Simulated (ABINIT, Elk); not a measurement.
An Elk input for a self-consistent single point of ZrCu (P1, 2 atoms in the cell) (DFT, PBEsol, all-electron FP-LAPW, Elk's shipped species files, APW+lo basis with extra local orbitals):

```
tasks
  0

xctype
  22

rgkmax
  8.0

gmaxvr
  16.0

nxlo
  2

lorbcnd
  .true.

lmaxi
  3

swidth
  0.00499791

maxscl
  100

avec
    6.1466365765    0.0000000000    0.0000000000
    0.0000000000    6.1466365765    0.0000000000
    0.0000000000    0.0000000000    6.1466365765

atoms
  2
  'Zr.in'
  1
  0.4959860000  0.4949830000  0.5138230000    0.0 0.0 0.0
  'Cu.in'
  1
  0.0040140000  0.0050170000  -0.0138230000    0.0 0.0 0.0

ngridk
  7 7 7
```

Translate this input to ABINIT.

One input that does it (others would too):

```
# ZrCu, JTH v2.0 PBE PAW
pp_dirpath "./"
pseudos "Zr.GGA_PBE-JTH.xml, Cu.GGA_PBE-JTH.xml"
acell 3.2526600000 3.2526600000 3.2526600000 Angstrom
rprim
         1.0000000000    0.0000000000    0.0000000000
         0.0000000000    1.0000000000    0.0000000000
         0.0000000000    0.0000000000    1.0000000000
natom 2
ntypat 2
znucl 40 29
typat 1 2
xred
         0.4959860000    0.4949830000    0.5138230000
         0.0040140000    0.0050170000    0.9861770000
ecut 30 Ha
pawecutdg 60 Ha
pawxcdev 0
ixc -116133
occopt 3
tsmear 0.00499791
nband 22
kptopt 1
ngkpt 7 7 7
nshiftk 1
shiftk 0 0 0
nstep 60
tolvrs 1.0e-12
prtwf 0
prtden 0
prtvol 1
```

Basis settings and potentials, where a program has them, do not carry over. This input uses DFT, PBEsol, plane waves, PAW (JTH v2.0 PBE PAW, files made for PBE).

The starting cell comes from a database of computed structures (which also holds hypothetical and non-ambient phases and stackings), without a prior relaxation at this level. Its atoms were displaced at random from the sites of space group no. 221.
